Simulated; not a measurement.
Cost and result by functional for the adsorption energy of NH2 on the 1x1 (111) surface of fcc Ag, one in a 2x2 cell, started at the site 'hollow Ag-Ag-Ag over Ag at depth 4.7 Å', in the program (plane waves, PAW). Single points on the PBE structure, on one kind of machine; costs are rough ratios of the slab run's core time (references not counted) to the cheapest single point. r2SCAN's cost holds its higher cutoff (500 against 420 eV). Differences are taken against r2SCAN for comparison alone: no measured value is at hand, so the table doesn't rank accuracy.

Set-up: 19 atoms, 7.1 Å thick at the start under the adsorbate (thin: gaps and levels are the slab's own); mesh 6x6x1; 0.1 eV smearing; dipole correction on; 8 atoms held, the rest relaxed; held to the start's symmetry, so lower structures may exist; spin-polarised, no spin-orbit, no U, no dispersion correction. The starting moment vanished. At the end it is bonded to Ag. In PBE it is, or lies within 0.03 eV of, the lowest of the starts that converged. These notes are the PBE run's. r2SCAN: The program's check for a lower electronic state was not made. Adsorption energies are against NH3(g) − ½ H2(g). A negative adsorption energy means that the adsorbate is more stable on the surface than in its reference.

```json
[
 {"functional": "RPBE", "relative cost": "1", "adsorption energy (eV)": "1.34", "less r2SCAN (eV)": "0.43"},
 {"functional": "r2SCAN", "relative cost": "3", "adsorption energy (eV)": "0.91", "less r2SCAN (eV)": "0.00"},
 {"functional": "PBE (the relaxed run's value)", "relative cost": "–", "adsorption energy (eV)": "1.14", "less r2SCAN (eV)": "0.22"}
]
```

The values span 0.43 eV, while the single points' costs differ by a factor of roughly 3. Differences are of unrounded values.

The program is a first-principles code.
